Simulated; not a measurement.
**SnS in the rock salt structure (space group Fm-3m, No. 225; a model cell)**

```cif
data_S4Sn4
_chemical_formula_sum 'Sn4 S4'
_space_group_name_H-M_alt 'Fm-3m'
_space_group_IT_number 225
_space_group_name_Hall '-F 4 2 3'
_cell_length_a 5.84874
_cell_length_b 5.84874
_cell_length_c 5.84874
_cell_angle_alpha 90.000
_cell_angle_beta 90.000
_cell_angle_gamma 90.000
loop_
_atom_site_label
_atom_site_type_symbol
_atom_site_symmetry_multiplicity
_atom_site_Wyckoff_symbol
_atom_site_fract_x
_atom_site_fract_y
_atom_site_fract_z
_atom_site_occupancy
Sn1 Sn 4 b 0.50000 0.50000 0.50000 1
S1 S 4 a 0.00000 0.00000 0.00000 1
```
(The calculation used a cell of 2 atoms; values per cell refer to that cell.)

All numbers come from PBE/PAW, no spin-orbit coupling. Γ-centred 10×10×10 mesh, Fermi–Dirac width 0.05 eV.

Volume per atom: 25.01 Å³
Density: 5.01 g/cm³
Band gap: zero
Total energy: -3463.549 eV/atom (σ→0; compares only within this code and set-up)

Whether these cells are dynamically stable was not tested. The base started in P3_121 and relaxed to Fm-3m at this level. All final runs are without spin polarisation. Gaps under 0.05 eV, about the width of the smearing, are given as zero. A zero or small gap of SnS can be the functional's error rather than a property of the material.
